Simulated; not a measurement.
NH3 on the 1x1 (111) surface of fcc Cu, one in a 2x2 cell, energies for each (22.8 Å²). Energies are against NH3(g), without zero-point or thermal terms; each row is named by its start.

The numbers are results of PBE (plane waves to 420 eV, PAW), not measurements.

Slab: 16 Cu atoms (20 atoms with NH3), 6.2 Å thick at the start under the adsorbate (thin: gaps and levels are the slab's own); k 6x6x1, smearing 0.1 eV, dipole-corrected; 8 atoms held, the rest relaxed; each run with such symmetry as its start has; no spin, no spin-orbit, no U, no dispersion correction.

A negative adsorption energy means that the adsorbate is more stable on the surface than in its reference. Starts that drift may end in the same place. Threefold symmetry kept NH3 from sliding off the top and hollow starts, so zero drift there doesn't show that the site is a minimum. Heights count from the host atoms within 0.3 Å of the top one.

```csv
starting site,E_ads (eV),height (Å),nearest host atom (Å),bonded to,Δ work function (eV),lateral drift (Å)
top Cu,-0.26,2.32,Cu 2.16,Cu,-2.40,0.0
hollow Cu-Cu-Cu over Cu at depth 2.1 Å,-0.01,2.78,Cu 3.15,none within bonding distance,-2.10,0.0
hollow Cu-Cu-Cu over Cu at depth 4.1 Å,-0.01,2.80,Cu 3.16,none within bonding distance,-2.09,0.0
bridge Cu-Cu (span 2.6 Å),-0.26,2.31,Cu 2.16,Cu,-2.39,1.3
```
